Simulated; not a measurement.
Method: PBE (plane waves to 420 eV, PAW).

Planar average of the electrostatic potential across the slab, in eV from the Fermi level, for a constructed model of the (110) surface of bcc Ta, a layer of Ru in place of the second plane (bottom of the slab: a bare face, its two planes held):

```tsv
z (Å)	V (eV)
3.72	4.77
4.01	4.77
4.30	4.77
4.58	4.75
4.87	4.73
5.16	4.69
5.44	4.60
5.73	4.43
6.02	4.09
6.30	3.47
6.59	2.29
6.88	0.13
7.16	-4.05
7.45	-10.17
7.73	-16.64
8.02	-19.60
8.31	-16.59
8.59	-9.98
8.88	-4.03
9.17	-1.24
9.45	-2.98
9.74	-8.33
10.03	-15.09
10.31	-19.26
10.60	-17.46
10.89	-11.20
11.17	-4.95
11.46	-1.51
11.74	-2.52
12.03	-7.42
12.32	-14.14
12.60	-18.96
12.89	-18.04
13.18	-12.19
13.46	-5.76
13.75	-1.85
14.04	-2.29
14.32	-6.85
14.61	-13.56
14.90	-18.95
15.18	-18.89
15.47	-13.52
15.76	-7.07
16.04	-3.01
16.33	-3.94
16.61	-11.31
16.90	-19.69
17.19	-22.52
17.47	-17.69
17.76	-9.09
18.05	-3.98
18.33	-5.98
18.62	-11.67
18.91	-17.80
19.19	-19.81
19.48	-15.89
19.77	-9.20
20.05	-3.31
20.34	0.47
20.62	2.40
20.91	3.44
21.20	3.99
21.48	4.27
21.77	4.42
22.06	4.49
22.34	4.53
22.63	4.55
22.92	4.56
23.20	4.57
23.49	4.57
```

Set-up: 6 atoms, 11.4 Å thick at the start; mesh 14x14x1; 0.1 eV smearing; dipole correction on; 2 atoms held, the rest relaxed; held to the start's symmetry, so lower structures may exist; no spin, no spin-orbit, no U. In PBE it lies 0.20 eV a 1x1 cell over the lowest computed structure of the same composition (a layer of Ru in place of the third plane).

The vacuum level lies 4.57 eV above the Fermi level over the top face and 4.78 eV above it under the bottom face. Inside the slab the curve is that of the smoothed PAW potential: the depths of its wells depend on the PAW data sets and don't rank Ru against Ta.
